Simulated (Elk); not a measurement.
Elk run on Ca4Sb2O (I4/mmm, 7 atoms in the cell): self-consistent single point.

Method: PBEsol, all-electron FP-LAPW, Elk's shipped species files, default APW+lo basis run with Elk.

The change in words: lattice scaled by 0.98. Reference geometry:
```
CELL_PARAMETERS angstrom
     -2.35003     2.35003     8.14988
      2.35003    -2.35003     8.14988
      2.35003     2.35003    -8.14988
ATOMIC_POSITIONS crystal
  Ca 0.66494 0.66494 0.00000
  Ca 0.33506 0.33506 0.00000
  Ca 0.00000 0.50000 0.50000
  Ca 0.50000 0.00000 0.50000
  Sb 0.86101 0.86101 0.00000
  Sb 0.13899 0.13899 0.00000
  O  0.50000 0.50000 0.00000
```

Reference input (self-consistent single point, DFT, PBEsol, all-electron FP-LAPW, Elk's shipped species files, default APW+lo basis): xctype = 22; stype = 0; swidth = 0.0001 Ha; ngridk = 4 4 4; rmtscf = 0.99; maxscl = 100. This run's input differs from it in these lines:

```diff
@@ -19,5 +19,5 @@
 avec
-   -4.4409036360    4.4409036360   15.4010411486
-    4.4409036360   -4.4409036360   15.4010411486
-    4.4409036360    4.4409036360  -15.4010411486
+   -4.3520846184    4.3520846184   15.0930195697
+    4.3520846184   -4.3520846184   15.0930195697
+    4.3520846184    4.3520846184  -15.0930195697
```

Output, abridged:

```
│ Self-consistent loop started │
│ Loop number : 1 │
 total energy                :     -15772.3795052
│ Loop number : 2 │
 total energy                :     -15772.2074573
RMS change in Kohn-Sham potential (target) :   0.6955970441     (  0.1000000000E-05)
Absolute change in total energy (target)   :   0.1720478203     (  0.1000000000E-03)
│ Loop number : 3 │
 total energy                :     -15772.0139850
RMS change in Kohn-Sham potential (target) :   0.6874841852     (  0.1000000000E-05)
Absolute change in total energy (target)   :   0.2364842472     (  0.1000000000E-03)
│ Loop number : 4 │
   [... lines left out ...]
Absolute change in total energy (target)   :   0.8310525991E-03 (  0.1000000000E-03)
│ Loop number : 15 │
 total energy                :     -15755.4092759
RMS change in Kohn-Sham potential (target) :   0.1151677658E-05 (  0.1000000000E-05)
Absolute change in total energy (target)   :   0.3023074150E-03 (  0.1000000000E-03)
│ Loop number : 16 │
 total energy                :     -15755.4092619
RMS change in Kohn-Sham potential (target) :   0.3842818952E-06 (  0.1000000000E-05)
Absolute change in total energy (target)   :   0.8950701158E-04 (  0.1000000000E-03)
Convergence targets achieved

│ Loop number : 17 │

Energies :
 Fermi                       :     0.196160901722
 total energy                :     -15755.4092638

Density of states at Fermi energy :   0.8600942402E-05
 (states/Hartree/unit cell)

Estimated indirect band gap :   0.3000466904E-01
 from k-point      1 to k-point     13
Estimated direct band gap   :   0.4094310907E-01
 at k-point     12

Charges :
 core                        :    114.0000000
 valence                     :    76.00000000
 interstitial                :    11.32737074
 muffin-tins (core leakage)
  species :    1 (Ca)
   atom    1                 :    18.13347131     (  0.2495623086E-07)
   atom    2                 :    18.13347131     (  0.2495623086E-07)
   atom    3                 :    18.28587417     (  0.2524316933E-07)
   [... lines left out ...]
   atom    2                 :    49.11961561     (  0.9243924629E-03)
  species :    3 (O)
   atom    1                 :    7.594707068     (  0.1100852320E-07)
 total in muffin-tins        :    178.6726293
 total calculated charge     :    190.0293807
 total charge                :    190.0000000
 error                       :   0.2938071059E-01

│ Self-consistent loop stopped │
```

The run converged in 17 iterations. The count includes the last loop, which Elk runs after its targets are met. Against the reference run the total energy hardly moves (within 1 meV/atom) and the gap on the mesh goes from 0.917 to 0.816 eV.

The starting cell comes from a database of computed structures (which also holds hypothetical and non-ambient phases and stackings), without a prior relaxation at this level. For this run, on top of that: lattice scaled by 0.98. Spin-orbit coupling is off. Values depend on the basis (sphere radii, cutoffs, local orbitals), which need not be converged.
